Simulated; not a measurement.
Consider Ga-vacancy pair (Ga on one host Al site, one Al site vacant) in zinc-blende AlP, charge state -3. The step: one Al atom jumps into the vacancy from a nearby Al site (Ga-vacancy distance between ideal sites 3.90 Å throughout); the atom moves 3.71 Å along (0.48, 0.48, 0.00) of the unit cell; the moving atom starts with neighbours P at 2.33, 3 P at 2.42 Å and ends with P at 2.33, 3 P at 2.42 Å. DFT values are from the program (plane-wave PAW, 420 eV unless said) in a cell of 64 host sites, spin-restricted, static, with no finite-size correction. The charge state is imposed; whether it is stable for some Fermi level was not computed. Forms of the defect that were not tried may lie lower. For the PBE band: the saddle point's order was not checked, and it lies on a symmetry element of the cell, where a band can be held.

```tsv
Level	Forward barrier (eV)	Cost of the band or of the saddle's single point
CHGNet universal potential (has no charge state), its own band	0.70	-
PBE, a 2×2×2 k-point mesh shifted by half a step, band relaxed	1.66	around 40 core-minutes (rough)
PBE, a 3×3×3 k-point mesh shifted by half a step, same geometries	1.66	roughly 6 core-minutes
r2SCAN at 500 eV, a 2×2×2 k-point mesh shifted by half a step, same geometries	…	around 4 core-minutes (rough)
```

Task: What belongs in the gaps?

Result: 
- r2SCAN at 500 eV, a 2×2×2 k-point mesh shifted by half a step, same geometries, Forward barrier (eV): 1.82

The program is an electronic-structure code.
